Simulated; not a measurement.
Start from CdTe in the zinc blende structure (space group F-43m, No. 216; a = 6.558 Å).

The other end (x = 1) is PdTe in the zinc blende structure (space group F-43m, No. 216; a hypothetical phase, not in the database extracts checked): 26.96 Å³/atom, gap zero; this end may not be an ambient phase.

All numbers come from r2SCAN (PAW, scalar-relativistic without spin-orbit coupling).

Pd replaces a fraction x of Cd; each row is one arrangement (x, atoms in the cell, starting space group or random), fully relaxed.

One change was made to it. Results:

The mean first-shell distances comes out as Cd–Te 2.876 Å (end compound 2.840 Å), Pd–Te 2.604 Å (end compound 2.597 Å); the deviation of the volume from the linear (Vegard-type) interpolation amounts to -2.9 %; the band gap goes from 1.17 eV to zero.

Problem. Which change produced these results?
A. x(Pd) = 0.75, 8 atoms, I-42m
B. x(Pd) = 0.5, 8 atoms, I-42d
C. x(Pd) = 0.333, 6 atoms, I-4m2

Solution. C, x(Pd) = 0.333, 6 atoms, I-4m2. For comparison, the mean first-shell distances in the other runs: x(Pd) = 0.5, 8 atoms, I-42d gives Cd–Te 2.847 Å (end compound 2.840 Å), Pd–Te 2.605 Å (end compound 2.597 Å); x(Pd) = 0.75, 8 atoms, I-42m gives Cd–Te 2.867 Å (end compound 2.840 Å), Pd–Te 2.598 Å (end compound 2.597 Å).

Each cell is one ordered arrangement of few atoms, which overstates ordering effects compared with a random alloy. With Te present, leaving out spin-orbit coupling can change the band edges. Stability against distortions was not tested. The final runs are not spin-polarised. CdPdTe2 and CdPd3Te4 have a high density of states at the Fermi level and may be magnetic at this level. Under x(Pd) = 0.333, 6 atoms, I-4m2 the cell changed shape so far that it is another structure. The zero or small gap of Cd2PdTe3 can change with the level of theory.
